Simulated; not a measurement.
AlAs under load (space group I-4m2), PBE with spin-orbit coupling, rigid bands run with an electronic-structure code. Condition of this run: biaxial stress in (001) of 3.6 GPa (compression positive) (the target of the relaxation). Band gap 1.10 eV, N_c = 1.20e19 cm⁻³ and N_v = 6.77e18 cm⁻³ at 300 K, conductivity masses along x (a = (0.00, 2.75, 2.92) Å; b = (2.75, 0.00, 2.92) Å; c = (2.75, 2.75, 0.00) Å) of 0.394 mₑ (electrons) and 0.377 mₑ (holes). Take k_BT = 0.02585 eV.

Question: A film of it is 2 nm thick, with its normal along the direction named. Estimate the confinement energies in an infinite well.

Answer: ħ²π²/(2m t²) = 0.376 eV·nm²/(m/mₑ × t²) gives 239 meV for electrons and 249 meV for holes, so the gap would widen to about 1.59 eV. Finite barriers and nonparabolic bands lower this, and with several valleys or bands the heaviest mass along the normal sets the lowest level, not this average.

Question: What thermal injection velocity √(2k_BT/πm) limits a ballistic channel along the direction named?

Answer: 8.57e6 cm/s for electrons and 8.76e6 cm/s for holes, a ratio of √(m_h/m_e) = 0.978, for dilute carriers.

Question: What built-in voltage has an abrupt junction with N_A = 1e17 and N_D = 1e17 cm⁻³, all dopants ionised?

Answer: V_bi = E_g/e − (k_BT/e) ln(N_c N_v/(N_A N_D)) = 1.10 − 0.02585 × 9.00 = 0.87 V, for the computed gap.

Rigid bands with the computed gap; masses take one relaxation time for all states. Geometry: cell and atoms relaxed with PBEsol.
